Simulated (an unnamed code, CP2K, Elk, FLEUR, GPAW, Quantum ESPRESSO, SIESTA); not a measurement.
## MgCd₂ (Cmcm, 6 atoms in the cell) computed with different codes at matched settings

Self-consistent single point, at a second geometry (lattice scaled by 0.98). First geometry:

```
CELL_PARAMETERS angstrom
      1.64097    -8.04943     0.00000
      1.64097     8.04943     0.00000
      0.00000     0.00000     5.14202
ATOMIC_POSITIONS crystal
  Mg 0.11010 0.88990 0.25000
  Mg 0.88990 0.11010 0.75000
  Cd 0.44529 0.55471 0.25000
  Cd 0.55471 0.44529 0.75000
  Cd 0.77796 0.22204 0.25000
  Cd 0.22204 0.77796 0.75000
```

Shared settings, as the unnamed code writes them: kpoints.mp_grid.grid = 5 5 3; scf.occupations.method = fermi_dirac; scf.occupations.width = 0.0073 Ry. Potentials and cutoffs stand in the table.

```tsv
code	model	ΔF from the first geometry (meV/atom)	pressure (GPa)	largest force (eV/Å)	cutoff
unnamed code	PBEsol, PAW files made with PBE	-22.9	-1.53	0.049	30.9 Ry
CP2K	PBEsol, GPW, DZVP-MOLOPT-SR-GTH basis, GTH-PBE potentials (GTH_POTENTIALS)	-11.8	0.07	1.372	grid 1000 Ry
Elk	PBEsol, all-electron FP-LAPW, Elk's shipped species files, APW+lo basis with extra local orbitals	-23.6	–	–	rgkmax 8
SIESTA	GGA PBEsol, numerical atomic orbitals DZP, PseudoDojo PBEsol standard norm-conserving potentials (rewritten from UPF to PSML)	-58.9	-5.24	0.181	grid 350 Ry
Quantum ESPRESSO	PBEsol, GBRV 1.5 ultrasoft (PBESOL) pseudopotentials	-22.1	-1.73	0.047	40 Ry
FLEUR	PBEsol, all-electron FLAPW (FLEUR), scalar-relativistic valence	-22.9	–	0.050	Kmax 3.8 1/bohr
GPAW	PBEsol, GPAW PAW datasets PBEsol (made by gpaw-setup)	-25.4	-1.83	0.050	800 eV
```

Size of the force on each atom (eV/Å): Sizes of forces hide their directions.

```json
[
 {"code": "unnamed code", "Mg1": "0.010", "Mg2": "0.010", "Cd3": "0.049", "Cd4": "0.049", "Cd5": "0.029", "Cd6": "0.029"},
 {"code": "CP2K", "Mg1": "1.372", "Mg2": "1.372", "Cd3": "0.062", "Cd4": "0.062", "Cd5": "0.043", "Cd6": "0.043"},
 {"code": "SIESTA", "Mg1": "0.027", "Mg2": "0.027", "Cd3": "0.181", "Cd4": "0.181", "Cd5": "0.069", "Cd6": "0.069"},
 {"code": "Quantum ESPRESSO", "Mg1": "0.010", "Mg2": "0.010", "Cd3": "0.047", "Cd4": "0.047", "Cd5": "0.028", "Cd6": "0.028"},
 {"code": "FLEUR", "Mg1": "0.010", "Mg2": "0.010", "Cd3": "0.050", "Cd4": "0.050", "Cd5": "0.028", "Cd6": "0.028"},
 {"code": "GPAW", "Mg1": "0.009", "Mg2": "0.009", "Cd3": "0.050", "Cd4": "0.050", "Cd5": "0.036", "Cd6": "0.036"}
]
```

A dash marks a value that a program does not give, or that is left out as unsure.

The spread over the programs that give each value: ΔF from the first geometry within 47.1 meV/atom; pressure within 5.31 GPa; largest force within 1.325 eV/Å.

CP2K and SIESTA use small atom-centred bases, whose incompleteness enters pressures, forces and empty levels differently from a plane-wave cutoff. Elk and FLEUR treat all electrons, but the usual bases taken here (sphere radii, linearisation, local orbitals, empty states) were not tested for convergence, so the values are no reference for the others. The unnamed code's pressure is given at a fixed set of plane waves, as the other plane-wave codes print theirs. In the pressure, CP2K (by 1.79) and SIESTA (by 3.51) lie more than 1 GPa from the median of the plane-wave programs. In the force vectors, CP2K (by 1.381) and SIESTA (by 0.132) lie more than 0.08 eV/Å from the median of the plane-wave programs. CP2K's force of 1.372 eV/Å on Mg, where the plane-wave programs and FLEUR give about 0.010, is most likely a numerical artefact of its settings (grid, basis or potential; which one was not tested) and no property of the crystal. It alone makes the wide spread in the largest force, and CP2K's ΔF and pressure may be affected too.

The shared mesh is coarse (it stands for a supercell whose shortest vector is 15 Å), so the values are not converged in it.

The starting cell comes from a database of computed structures (which also holds hypothetical and non-ambient phases and stackings), without a prior relaxation at this level. Its lattice was rescaled by a random factor within 2.5 % of one. For this run, on top of that: lattice scaled by 0.98.

Keys are those of the unnamed code.
